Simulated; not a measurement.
A structure of polar orthorhombic HfO2 (1 0 0) on alpha cristobalite (0 0 1), 2 Lu on Hf sites and one O taken out at each interface (film strained to the substrate, started from cuts of the bulks and a machine-learned relaxation; slabs Si8O16 and Hf8Lu4O22, which can lie off the formulas) off equilibrium:

```
CELL_PARAMETERS angstrom
      5.08305     0.00000     0.09427
      0.00000     5.08305    -0.08560
      2.73315     0.71213    33.31782
ATOMIC_POSITIONS crystal
  Si 0.17406 0.14351 0.15043
  Si 0.93296 0.72679 0.05371
  Si 0.70873 0.22779 0.09730
  Si 0.21461 0.64332 0.20334
  O  0.23206 0.34435 0.18593
  O  0.40156 0.16593 0.11211
  O  0.73067 0.52194 0.07728
  O  0.89013 0.21494 0.13439
  O  0.20078 0.64730 0.03030
  O  0.15979 0.84233 0.16665
  O  0.49590 0.71912 0.21922
  O  0.81886 0.01777 0.06227
  Si 0.01922 0.14436 0.36115
  Si 0.67885 0.73878 0.25616
  Si 0.55770 0.23868 0.30889
  Si 0.12831 0.64681 0.41007
  O  0.08188 0.34692 0.39748
  O  0.25066 0.17016 0.32436
  O  0.57249 0.53946 0.29260
  O  0.73073 0.21602 0.34754
  O  0.98162 0.66446 0.24017
  O  0.00944 0.84101 0.37803
  O  0.26571 0.75955 0.44579
  O  0.66898 0.03693 0.27388
  Hf 0.14635 0.52487 0.58087
  Hf 0.59080 0.49457 0.65127
  Lu 0.68338 0.98445 0.57968
  Lu 0.18474 0.94401 0.50715
  O  0.92685 0.26024 0.62996
  O  0.46873 0.32953 0.59692
  O  0.03172 0.22591 0.54547
  O  0.41245 0.77456 0.54459
  O  0.91641 0.71349 0.53639
  O  0.88776 0.74799 0.61794
  O  0.37204 0.78194 0.62528
  Hf 0.01769 0.50059 0.74291
  Hf 0.47550 0.50544 0.81151
  Hf 0.52541 0.96914 0.73209
  Hf 0.07697 0.96173 0.66348
  O  0.83070 0.29035 0.79540
  O  0.35423 0.29301 0.76052
  O  0.40752 0.17948 0.67971
  O  0.88487 0.17714 0.71423
  O  0.29267 0.70366 0.70308
  O  0.79995 0.69813 0.69421
  O  0.74595 0.76583 0.77221
  O  0.24094 0.77163 0.78088
  Lu 0.95990 0.48791 0.89538
  Lu 0.35958 0.51803 0.96749
  Hf 0.43103 0.94253 0.89402
  Hf 0.97282 0.97241 0.82368
  O  0.26440 0.24336 0.92854
  O  0.28406 0.20279 0.84434
  O  0.77719 0.13714 0.87830
  O  0.22292 0.71620 0.85690
  O  0.71636 0.68637 0.85030
  O  0.64785 0.69586 0.93248
  O  0.14271 0.75723 0.93747
```

The numbers are results of PBE (plane waves to 420 eV, PAW), not measurements. Spin–orbit coupling is left out; the runs are not spin-polarised. Its k-point mesh 5×5×1, Fermi–Dirac width 0.05 eV.

What forces act on the atoms (eV/Å, in the order given), and what is the pressure?


| atom | Fx | Fy | Fz |
|---|---|---|---|
| Si1 | 0.037 | 0.096 | -0.699 |
| Si2 | 0.501 | -0.248 | -0.754 |
| Si3 | 0.052 | -0.168 | -0.510 |
| Si4 | -0.053 | 0.068 | -0.246 |
| O5 | 0.029 | 0.136 | 0.294 |
| O6 | -0.120 | 0.011 | 0.395 |
| O7 | -0.262 | -0.217 | 0.326 |
| O8 | 0.095 | -0.034 | 0.368 |
| O9 | -0.478 | 0.222 | 0.799 |
| O10 | 0.042 | -0.144 | 0.220 |
| O11 | 0.026 | -0.012 | -0.020 |
| O12 | 0.030 | 0.408 | 0.112 |
| Si13 | 0.042 | 0.153 | 0.495 |
| Si14 | -0.082 | -0.060 | 0.309 |
| Si15 | -0.021 | -0.077 | 0.658 |
| Si16 | 0.420 | 0.522 | 0.598 |
| O17 | 0.008 | -0.443 | 0.068 |
| O18 | 0.106 | 0.018 | -0.349 |
| O19 | 0.046 | 0.129 | -0.272 |
| O20 | -0.095 | -0.017 | -0.347 |
| O21 | 0.037 | 0.014 | -0.025 |
| O22 | -0.239 | 0.234 | -0.433 |
| O23 | -0.224 | -0.508 | -0.858 |
| O24 | 0.041 | -0.133 | -0.317 |
| Hf25 | 0.225 | -0.144 | 0.064 |
| Hf26 | -0.031 | -0.011 | 0.468 |
| Lu27 | -0.033 | 0.330 | -0.105 |
| Lu28 | -0.186 | -0.153 | 0.469 |
| O29 | 0.033 | 0.146 | -0.157 |
| O30 | 0.001 | 0.087 | -0.104 |
| O31 | -0.148 | 0.225 | -0.001 |
| O32 | 0.126 | -0.099 | -0.080 |
| O33 | 0.008 | -0.025 | -0.208 |
| O34 | 0.011 | -0.096 | -0.047 |
| O35 | 0.008 | -0.145 | -0.166 |
| Hf36 | -0.046 | -0.007 | -0.091 |
| Hf37 | -0.039 | -0.114 | -0.327 |
| Hf38 | -0.033 | 0.008 | 0.110 |
| Hf39 | -0.050 | 0.108 | 0.295 |
| O40 | 0.035 | 0.008 | 0.038 |
| O41 | 0.019 | 0.021 | 0.021 |
| O42 | 0.032 | -0.010 | -0.029 |
| O43 | 0.023 | -0.031 | -0.014 |
| O44 | 0.070 | -0.067 | -0.121 |
| O45 | -0.040 | -0.129 | -0.091 |
| O46 | 0.059 | 0.062 | 0.144 |
| O47 | -0.017 | 0.104 | 0.074 |
| Lu48 | -0.031 | -0.366 | 0.074 |
| Lu49 | -0.134 | 0.278 | -0.319 |
| Hf50 | 0.269 | 0.175 | -0.198 |
| Hf51 | -0.078 | 0.048 | -0.478 |
| O52 | -0.100 | -0.182 | -0.011 |
| O53 | 0.008 | -0.147 | 0.202 |
| O54 | 0.021 | -0.097 | 0.114 |
| O55 | 0.025 | 0.080 | 0.100 |
| O56 | -0.066 | 0.155 | 0.166 |
| O57 | 0.130 | 0.116 | 0.085 |
| O58 | -0.004 | -0.077 | 0.317 |

Pressure: 3.15 GPa.
